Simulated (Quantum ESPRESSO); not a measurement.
Density of states of GeO2 (P3_121, 9 atoms in the cell).

```yaml
crystal:
  lattice:
    - [5.08819, 0.00000, 0.00000]
    - [-2.54409, 4.40650, 0.00000]
    - [0.00000, 0.00000, 5.79000]
  atoms:
    - { symbol: Ge, position: [0.55065, 0.55065, 0.00000] }
    - { symbol: Ge, position: [0.44935, 0.00000, 0.33333] }
    - { symbol: Ge, position: [0.00000, 0.44935, 0.66667] }
    - { symbol: O, position: [0.30465, 0.39560, 0.75600] }
    - { symbol: O, position: [0.60440, 0.90905, 0.08933] }
    - { symbol: O, position: [0.09095, 0.69535, 0.42267] }
    - { symbol: O, position: [0.39560, 0.30465, 0.24400] }
    - { symbol: O, position: [0.90905, 0.60440, 0.91067] }
    - { symbol: O, position: [0.69535, 0.09095, 0.57733] }
```

Computed with revPBE, GBRV 1.5 ultrasoft (PBE) pseudopotentials (plane waves; Quantum ESPRESSO).

SCF settings: ecutwfc = 50 Ry; ecutrho = 250 Ry; occupations = fixed; input_dft = revpbe; potentials = {Ge: ge_pbe_v1.4.uspp.F.UPF, O: o_pbe_v1.2.uspp.F.UPF}; K_POINTS = automatic 4 4 3 0 0 0; nbnd = 47; conv_thr = 1e-10 Ry; mixing_beta = 0.3. Keys of the DOS step: nscf.calculation = nscf; nscf.verbosity = high; nscf.occupations = tetrahedra_opt; nscf.nbnd = 49; nscf.startingwfc = random; nscf.diago_thr_init = 1e-06; nscf.diagonalization = cg; nscf.K_POINTS = automatic 10 10 8 0 0 0; dos.x.fildos = dos.dat; dos.x.Emin = -15 eV; dos.x.Emax = 30 eV; dos.x.DeltaE = 0.1 eV.

The starting cell comes from a database of computed structures (which also holds hypothetical and non-ambient phases and stackings), without a prior relaxation at this level. Its lattice was rescaled by a random factor within 2.5 % of one.

Total DOS (both spins), as means of the tabulated values in each energy bin; the zero is the program's Fermi level, which here lies at an arbitrary place inside the gap and not at the valence band's top, and the curve is cut to this window:

```tsv
E (eV)	states/eV/cell
-7.75	0.93
-7.25	0.79
-6.75	11.2
-6.25	3.33
-5.75	0.00
-5.25	3.12
-4.75	4.30
-4.25	9.51
-3.75	7.58
-3.25	12.8
-2.75	9.86
-2.25	0.00
-1.75	0.00
-1.25	0.00
-0.75	0.00
-0.25	0.00
0.25	0.00
0.75	0.13
1.25	0.37
1.75	0.73
2.25	2.19
2.75	0.62
3.25	2.06
3.75	1.24
4.25	2.71
4.75	1.29
```

The gap on the k-mesh of the DOS step (10 10 8) is 3.18 eV.
